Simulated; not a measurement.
Defect: Ti vacancy in rock-salt TiN, neutral cell. The step: a nearby Ti atom hops onto the vacant site; the atom moves 2.84 Å along (0.00, -0.47, -0.47) of the unit cell; the moving atom starts with neighbours 2 N at 2.07, 2 N at 2.12, 2 N at 2.18 Å and ends with 2 N at 2.07, 2 N at 2.12, 2 N at 2.18 Å. DFT values are from the program (plane-wave PAW, 420 eV unless said) in a cell of 64 host sites, spin-restricted, static, with no finite-size correction. Forms of the defect that were not tried may lie lower. For the PBE band: the saddle point's order was not checked, and it lies on a symmetry element of the cell, where a band can be held.

| Level | Forward barrier (eV) | Cost of the band or of the saddle's single point |
|---|---|---|
| CHGNet universal potential (has no charge state), its own band | 2.20 | - |
| PBE, a 2×2×2 k-point mesh shifted by half a step, band relaxed | 3.48 | around 70 core-minutes (rough) |
| PBE, a 4×4×4 k-point mesh shifted by half a step, same geometries | 3.74 | roughly 11 core-minutes |
| r2SCAN at 500 eV, a 2×2×2 k-point mesh shifted by half a step, same geometries | ___ | around 4 core-minutes (rough) |

Fill in the missing entries.


- r2SCAN at 500 eV, a 2×2×2 k-point mesh shifted by half a step, same geometries, Forward barrier (eV): 3.47

The program is an electronic-structure code.
